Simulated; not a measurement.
Start from AlP in the zinc blende structure (space group F-43m, No. 216).

```xyz
2
Lattice="0.0000 2.7393 2.7393 2.7393 0.0000 2.7393 2.7393 2.7393 0.0000" Properties=species:S:1:pos:R:3 pbc="T T T"
P      1.3697     1.3697     1.3697
Al     0.0000     0.0000     0.0000
```

Cartesian axes are those of the cell as printed.

The values are results of r2SCAN, scalar-relativistic without spin-orbit coupling, not measurements.

One thing is altered: a pure shear with ε_xz = ε_zx = -0.0101, atoms relaxed at fixed cell.

How does this affect the stress and energy relative to the base?

The stress (xx, yy, zz, yz, xz, xy; compression positive) amounts to (0.01, -0.01, 0.01, 0.00, 1.35, 0.00) GPa; the energy rises by 1.8 meV/atom.

The cells carry an imposed strain or load. Whether these cells are dynamically stable was not tested.
